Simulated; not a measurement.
A geometry from early in the relaxation of the (111) surface of rock-salt VN (a high-symmetry phase, unstable at 0 K and held by its symmetry) in its 1x1 cell (cut with top plane N, bottom plane N), outermost plane spacing 1.19 Å in the ideal cut (one of several cuts of this face), with 1 N a cell over the bulk's ratio.

Host crystal: rock-salt VN, a metal or without a clear band gap (PBE).

```yaml
crystal:
  lattice:
    - [2.91107, 0.00000, 0.00000]
    - [-1.45553, 2.52106, 0.00000]
    - [0.00000, 0.00000, 26.00000]
  atoms:
    - { symbol: N, position: [0.66666, 0.33333, 0.32327] }
    - { symbol: V, position: [0.33333, 0.66667, 0.36172] }
    - { symbol: N, position: [0.00000, 0.00000, 0.40828] }
    - { symbol: V, position: [0.66666, 0.33333, 0.45390] }
    - { symbol: N, position: [0.33333, 0.66667, 0.50000] }
    - { symbol: V, position: [0.00000, 0.00000, 0.54610] }
    - { symbol: N, position: [0.66666, 0.33333, 0.59172] }
    - { symbol: V, position: [0.33333, 0.66667, 0.63828] }
    - { symbol: N, position: [0.00000, 0.00000, 0.67673] }
```

Model: 9-atom slab, N5V4, 9.5 Å thick at the start (thin: gaps and levels are the slab's own), 15x15x1 mesh, Fermi-Dirac 0.1 eV, dipole correction, one frame; start symmetry kept, larger cells not searched; no spin, no spin-orbit, no U.

Problem. Which of the free atoms feel forces over three tenths of the largest with PBE, and what are they?

Solution. 

```tsv
atom	Fx (eV/Å)	Fy	Fz
V2	0.00	0.00	-2.88
V8	0.00	0.00	2.88
N1	0.00	0.00	1.89
N9	0.00	0.00	-1.89
N3	0.00	0.00	0.89
N7	0.00	0.00	-0.89
```
